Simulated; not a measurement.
Take BN in the zinc blende structure (space group F-43m, No. 216; a = 3.624 Å) as the base. Axes: x, y, z lie along the cube axes.

Computed with PBE/PAW, spin-orbit coupling left out, earlier PAW set.

A first run, uniaxial strain ε_zz = −0.90 %, gives secant values C11 ≈ 790 GPa and C12 ≈ 170 GPa from its stress. A second run applies isotropic strain −1.83 %.

What does linear elasticity predict for the bulk modulus −ΔP/(ΔV/V₀) in the second run, and what does the run give?

Linear elasticity: (C11 + 2 C12)/3 = 380 GPa. The run gives 420 GPa; any difference comes from nonlinear terms at these strains and numerical noise.

Whether these cells are dynamically stable was not tested.
